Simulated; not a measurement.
Functionals compared on the (110) surface of zinc-blende AlSb in its 1x1 cell (cut with top plane Al + Sb, bottom plane Al + Sb), outermost plane spacing 2.20 Å in the ideal cut, in the program (plane waves, PAW). The structure was relaxed with PBE; the other rows are single points on it, each with its references at the same level. Cutoff 420 eV (500 eV for r2SCAN). Ionisation potential less electron affinity is the bulk band gap; PBE's edges come from a band calculation, the others move with the bulk's levels on the slab's mesh. HSE06 used the coarser mesh 4x3x1.

Set-up: 12 atoms, Al6Sb6, 11.0 Å thick at the start; mesh 6x4x1; 0.025 eV smearing; dipole correction on; all atoms relaxed; symmetry of the start imposed; no spin, no spin-orbit, no U. These notes are the PBE run's.

A dash marks a value that is undefined for that row or was read on another mesh.

```tsv
functional	surface energy (J/m²)	ionisation potential (eV)	electron affinity (eV)	gap of the slab on its k-mesh (eV)	highest filled level below the top vacuum level (eV)	rough cost of the single point
PBE	0.54	4.71	3.47	0.74	4.83	–
LDA	0.69	4.91	3.82	0.71	5.04	very roughly 80 core-seconds
PBEsol	0.62	4.75	3.56	0.69	4.87	about 80 core-seconds (a rough figure)
RPBE	0.46	4.64	3.32	0.77	4.77	roughly 80 core-seconds
r2SCAN	0.65	4.97	3.41	0.98	5.09	about 2.9 core-minutes (a rough figure)
HSE06	0.62	5.12	3.33	–	–	roughly 29 core-minutes
```

The program is a code for electronic structure.
